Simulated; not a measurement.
Data:

```yaml
crystal:
  lattice:
    - [3.82613, 0.00000, 0.00000]
    - [0.00000, 3.82613, 0.00000]
    - [0.00000, 0.00000, 3.82613]
  atoms:
    - { symbol: W, position: [0.00000, 0.00000, 0.00000] }
    - { symbol: O, position: [0.00000, 0.00000, 0.50000] }
    - { symbol: O, position: [0.50000, 0.00000, 0.00000] }
    - { symbol: O, position: [0.00000, 0.50000, 0.00000] }
```

Method: PBE, rigid bands (plane waves, PAW, scalar-relativistic). Condition of this run: functional PBE, cell relaxed with it. Cell: cell and atoms relaxed with PBE.

Q: Predict the electron conductivity mass (n e² τ/σ) at 300 K, by direction if it differs.

A: 0.27 mₑ.

Q: And the band gap?

A: 0.63 eV at this level; semilocal functionals usually fall short of the measured gap.

Rigid bands, one relaxation time for all states, no polarons. Spin-orbit coupling is left out; in cubic WO3 it would split the degenerate W 5d (t2g) bottom of the conduction band, which changes the electron mass and lowers the gap.

WO3 (Pm-3m) is not the form stable at room temperature and pressure; it is a metastable, high-pressure, high- or low-temperature or hypothetical form.
